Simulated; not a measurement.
Results of r²SCAN (plane waves, PAW) for rock-salt TaC.

Numerical settings: plane-wave cutoff 600 eV, 16×16×16 k mesh, Fermi–Dirac smearing 0.1 eV, finite displacements, scalar-relativistic PAW data made under PBE.

Computed at the level's own relaxed cell.

Harmonic phonon frequencies (cm⁻¹; i marks an imaginary mode):

```tsv
q point	frequencies
Γ	0 0 0 539 539 539
X	[?]
L	[?]
```

Question: Fill in the missing entries.

Answer: 
- X, frequencies: 152 152 173 586 586 619
- L, frequencies: 82 82 134 626 626 684

No imaginary mode appears at these points.
